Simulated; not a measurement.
The reference is HgS (space group P3_221, No. 154; a = 4.4649 Å, c = 9.7582 Å; made of chains).

Level of theory: DFT with PBE, PAW potentials and a 420 eV plane-wave cutoff, without spin-orbit coupling.

Before the change:

| Quantity | Value |
|---|---|
| Gap between the host's bands | 1.83 eV |

It is then changed as follows: 1.68 holes added to each cell, a density of 1.0×10^22 cm⁻³, with a uniform compensating background and a 300 K Fermi–Dirac width; the cell is held fixed and the atoms are relaxed again.

Task: What happens to the Fermi level from band edge?

Result: The Fermi level relative to the doped band's edge (positive inside the band; to 0.05 eV) is +0.35 eV.

Task: Estimate the effect on the gap between the host's bands.

Result: The gap between the host's bands grows by 0.16 eV, from 1.83 eV to 1.99 eV.

Carriers are added with a uniform compensating background; total energy and stress of such cells depend on the potential's zero and are not compared; many-body gap narrowing is missing at this level. Spin-orbit coupling, missing from the scalar runs, can matter with Hg. Whether these cells are dynamically stable was not tested. No dispersion term is included, though the crystal is made of layers, chains or molecules, so its spacings can come out too wide.
